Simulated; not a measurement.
## Phonon-limited transport in AuSn (P6_3/mmc)

Input:

```yaml
crystal:
  lattice:
    - [4.33619, 0.00000, 0.00000]
    - [-2.16810, 3.75525, 0.00000]
    - [0.00000, 0.00000, 5.53277]
  atoms:
    - { symbol: Sn, position: [0.66667, 0.33333, 0.75000] }
    - { symbol: Sn, position: [0.33333, 0.66667, 0.25000] }
    - { symbol: Au, position: [0.00000, 0.00000, 0.50000] }
    - { symbol: Au, position: [0.00000, 0.00000, 0.00000] }
```

Level of theory: PBEsol, DFPT electron-phonon coupling, linearised Boltzmann equation (plane waves, PAW, scalar-relativistic). Cell: relaxed with this functional, without spin-orbit coupling.

* **resistivity at 300 K**: 10.1 (x), 10.1 (y), 13.9 (z) μΩ·cm
* **resistivity at 77 K**: 2.3 (x), 2.3 (y), 3.1 (z) μΩ·cm
* **electron mean free path at 300 K (weighted by the current that each state carries)**: 10.6 (x), 10.6 (y), 10.1 (z) nm
* **electron-phonon coupling λ**: 0.49
* **transport coupling λ_tr**: 0.49 (x), 0.49 (y), 0.57 (z)
* **logarithmic mean phonon energy**: 6.7 meV
* **density of states at the Fermi level**: 0.67 states/(eV·spin·cell)
* **Drude plasma energy**: 7.5 (x), 7.5 (y), 6.9 (z) eV

A metal at this level (no band gap). Only scattering by harmonic phonons is included (no impurities, grain boundaries, electron-electron scattering or thermal expansion). Spin-orbit coupling is left out, which matters with elements this heavy. The self-energy correction of the phonons between q points moved λ by less than 4 %. The squared frequency of the phonon mode least converged on the k mesh is uncertain by just under 28 %. Halving the electron mesh (24x24x16) moves the resistivity by up to 6 % at 300 K, the mean free path by up to 7 %, the coupling by up to 5 %. Smearing 0.20 eV; phonons on a 4x4x3 q mesh, which this run doesn't test and which matters most at low temperature.

Formula and space group known from diffraction (Crystallography Open Database), not checked to be the room-temperature form: AuSn (P6_3/mmc).
